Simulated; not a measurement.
monolayer 1T PtSe2 under biaxial strain, atoms relaxed at each strain; no spin-orbit coupling. Depth of the valence edge below the vacuum level, read on the runs' k-meshes; the valley that forms the edge may change with strain.

Computed with PBE (plane waves to 420 eV, PAW).

```
run   strain (%)  valence edge below vacuum (eV)
----  ----------  ------------------------------
-4 %          -4                            5.36
-2 %          -2                               ?
+0 %           0                            5.73
+2 %           2                            5.70
+4 %           4                            5.63
+6 %           6                            5.58
```

Fit a straight line y = a·x + b by least squares to the 5 complete rows (x: strain (%); y: valence edge below vacuum (eV)).

the means are x̄ = 1.60 and ȳ = 5.6000; Σ(x − x̄)² = 59.200 and Σ(x − x̄)(y − ȳ) = 1.1600, so a = 0.020 and b = ȳ − a·x̄ = 5.569. The largest residual is 0.161. A straight line describes these rows poorly: the depth rises from -4 % to 0 % and falls under tension, so the slope is only an average over two opposite trends and not the edge's rate of shift with strain.

What does the line predict for the withheld row, -2 %, and what did the calculation give?

the line gives 5.53; the calculation gave 5.56, a miss of 0.03. So close a match is fortuitous and doesn't support the line, which misses the unstrained row by 0.161.
